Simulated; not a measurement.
# Unnamed-code run on LaPb₃ (Pm-3m, 4 atoms in the cell): self-consistent single point

Method of the run: LDA (PW92), PAW files made with PBE (plane waves; the unnamed code).

Input as run:

Unnamed-code input:
```yaml
crystal:
  lattice:
    - [4.929516, 0.000000, 0.000000]
    - [0.000000, 4.929516, 0.000000]
    - [0.000000, 0.000000, 4.929516]
  atoms:
    - { symbol: La, position: [0.000000, 0.000000, 0.000000] }
    - { symbol: Pb, position: [0.000000, 0.500000, 0.500000] }
    - { symbol: Pb, position: [0.500000, 0.000000, 0.500000] }
    - { symbol: Pb, position: [0.500000, 0.500000, 0.000000] }
kpoints:
  mp_grid:
    grid: [7, 7, 7]
hamiltonian:
  xc: lda
  pseudopotentials:
    paw: { folder: ./paw }
    kind: paw
scf:
  occupations:
    method: gaussian
    width: 0.136
output:
  forces: true
  eigenvalues: true
  stress: true
```

Log, with long lists cut:

```
WARN basis.ecutwfc = 420 eV, the default
WARN dft: RAYON_NUM_THREADS=1 ignored (pool sized by the plan → 1); use --threads N
Pseudopotentials: kind: paw
Pseudopotential: La, paw, valence charge 11
Pseudopotential: Pb, paw, valence charge 14
Crystal: 4 atoms, lattice volume = 119.788 Å³
Basis set: ecut = 420 eV, 2325 PW (Γ)
Bands: 32, of which v1, the nominal top of the filled ones, is band 27 counted from 1 (26 counted from 0)
Symmetry: 48 space group operations
Space group: Pm-3m (ITA 221), of the structure as read, at distance tolerance 4.9e-5 Å
k-points: 20 of 343
PAW frozen core: La, regenerated for the run's functional, and the local potential with it
PAW frozen core: Pb, regenerated for the run's functional, and the local potential with it
Initial density: superposition of atomic densities (chi_scale 0.1, normalization cell, long waves kept (reshape's long-wave potential 0.00 eV rms))
Initial wavefunctions: pseudopotential atomic-orbital guess
Eigensolver: davidson
Functional: x = slater, c = lda
SCF iter   1: F=—  HF=-40896.213472 eV  |F-HF|=—  |Δ(HF+E_count)|=         —  Δρ=1.95e-1  dr2=8.90e1  ethr=3.10e-3  ⟨swp⟩=6.3  Hψ=5377  notcnv=0
all-band conjugate gradients solve this SCF's bands
automatic band count: the SCF goes on with 37 bands, as 32 were too few: the levels above may hold too much charge
preconditioner: auto → Kerker (q_TF=auto, 2.382 Å⁻¹)
SCF iter   2: F=—  HF=-40892.977648 eV  |F-HF|=—  |Δ(HF+E_count)|=    3.24e0  Δρ=1.11e-1  dr2=3.10e1  ethr=3.10e-3  ⟨swp⟩=4.0  Hψ=1564  notcnv=0  defer=15
SCF iter   3: F=—  HF=-40891.048250 eV  |F-HF|=—  |Δ(HF+E_count)|=    1.93e0  Δρ=3.71e-2  dr2=2.62e0  ethr=3.10e-3  ⟨swp⟩=3.8  Hψ=1494  notcnv=0  defer=8
SCF iter   4: F=—  HF=-40890.849233 eV  |F-HF|=—  |Δ(HF+E_count)|=   1.99e-1  Δρ=2.01e-2  dr2=5.94e-1  ethr=3.10e-3  ⟨swp⟩=2.5  Hψ=1045  notcnv=0  defer=16
SCF iter   5: F=—  HF=-40890.753151 eV  |F-HF|=—  |Δ(HF+E_count)|=   9.61e-2  Δρ=7.46e-3  dr2=7.97e-2  ethr=1.12e-3  ⟨swp⟩=2.7  Hψ=943  notcnv=0  defer=16
SCF iter   6: F=—  HF=-40890.731558 eV  |F-HF|=—  |Δ(HF+E_count)|=   2.16e-2  Δρ=2.68e-3  dr2=1.24e-2  ethr=1.50e-4  ⟨swp⟩=2.2  Hψ=956  notcnv=0  defer=18
SCF iter   7: F=—  HF=-40890.727781 eV  |F-HF|=—  |Δ(HF+E_count)|=   3.78e-3  Δρ=5.35e-4  dr2=4.76e-4  ethr=2.34e-5  ⟨swp⟩=2.2  Hψ=1455  notcnv=0  defer=16
SCF iter   8: F=—  HF=-40890.727641 eV  |F-HF|=—  |Δ(HF+E_count)|=   1.40e-4  Δρ=8.57e-5  dr2=1.46e-5  ethr=8.97e-7  ⟨swp⟩=2.0  Hψ=1299  notcnv=0  defer=15
SCF iter   9: F=—  HF=-40890.727650 eV  |F-HF|=—  |Δ(HF+E_count)|=   8.50e-6  Δρ=1.72e-5  dr2=4.92e-7  ethr=2.76e-8  ⟨swp⟩=2.1  Hψ=1244  notcnv=0  defer=12
SCF iter  10: F=-40890.727650 eV  HF=-40890.727650 eV  |F-HF|=4.92e-8  |Δ(HF+E_count)|=   1.25e-8  Δρ=5.71e-6  dr2=5.74e-8  ethr=1.89e-10  ⟨swp⟩=10.3  Hψ=3829  notcnv=0
SCF 1 converged in 10 iterations: F = -40890.727650 eV  dr2 = 5.74e-8
SCF converged after 10 iterations
Free energy (F): -40890.727650 eV
Harris-Foulkes:  -40890.727650 eV  (|F-HF|=4.92e-8)
Internal energy: -40890.713739 eV  (E = F + TS)
E sigma→0 (E₀):  -40890.720694 eV
Entropy (-TS):   -0.013911 eV (-3.478 meV/atom)
Fermi energy:    11.717093 eV
--- Per-component energies (eV) ---
  E_band       = -113.924342
  E_kinetic    = 1070.347258
  E_local      = -3226.746609  (includes V_loc(G=0)·N_el)
  E_nonlocal   = 1020.836108
  E_hartree    = 1242.387385
  E_xc         = -754.405255
  E_vxc        = -561.113090  (∫ρ·V_xc dr)
  E_paw        = -35518.419305  (= ΣΔE_a)
  E_vpaw       = -902.023895  (= ΣTr[D̂ρ^β])
  E_aug_tail   = -0.000022  (compensation charges beyond the density's cutoff)
  E_ewald      = -4724.802253
  E_core_change = 0.088954  (= ΣΔE_core)
  E_smearing   = -0.013911  (= −TS)
  E_closure    = 0.000000  (closes the sum)
  Σ components = -40890.727650   (vs F -40890.727650, Δ=0.00e0)
--- Forces (eV/Å), atoms counted from 1 ---
  atom   1  La    -0.00000000     0.00000000    -0.00000000
   [... zero for the other atoms too ...]
  max |Σ_I F_I| component: 3.69e-29 eV/Å
--- Stress (GPa, compression-positive) ---
       -3.188908      -0.000000       0.000000
       -0.000000      -3.188908       0.000000
        0.000000      -0.000000      -3.188908
  P = ⅓ Tr σ = -3.1889 GPa (-31.889 kbar)
  The stress holds the Pulay correction. Without it, at fixed plane waves, as pw.x and ABINIT print it: P = -3.2102 GPa
--- Band table (eV; the first three rows and the last of 20) ---
  k-point 0: bands = ["-21.3307", "-5.2100", "-5.2100", "-5.2100", "-5.1934", "-5.0544", "-5.0544", "-5.0114", "-5.0114", "-5.0114", "-4.9738", "-4.9738", "-4.9738", "-4.9143", "-4.9143", "-4.7855", "-4.7711", "-4.7711", "-4.7711", "0.6309", [...]
  k-point 1: bands = ["-21.3302", "-5.2354", "-5.2274", "-5.2274", "-5.2064", "-5.1006", "-5.1006", "-5.0920", "-5.0417", "-4.9798", "-4.9774", "-4.9140", "-4.8848", "-4.8492", "-4.8492", "-4.7959", "-4.7851", "-4.7851", "-4.7711", "0.7794", [...]
  k-point 2: bands = ["-21.3289", "-5.3371", "-5.3031", "-5.3031", "-5.1978", "-5.0880", "-5.0880", "-5.0792", "-5.0080", "-4.9860", "-4.9779", "-4.9137", "-4.8565", "-4.8565", "-4.8382", "-4.8242", "-4.7710", "-4.7055", "-4.7055", "1.1988", [...]
  k-point 19: bands = ["-21.3242", "-5.2484", "-5.1255", "-5.1255", "-5.1205", "-5.1048", "-5.1048", "-5.0711", "-5.0711", "-5.0590", "-5.0065", "-4.9460", "-4.9460", "-4.8964", "-4.8964", "-4.8689", "-4.7964", "-4.7964", "-4.7915", "3.1118", [...]
```

The run converged in 10 iterations.

The starting cell comes from a database of computed structures (which also holds hypothetical and non-ambient phases and stackings), without a prior relaxation at this level. Its lattice was rescaled by a random factor within 2.5 % of one. Spin-orbit coupling is off. With a pressure of about -3 GPa the cell is away from its equilibrium volume at this level. The unnamed code's pressure includes its estimate of the finite-basis (Pulay) stress.
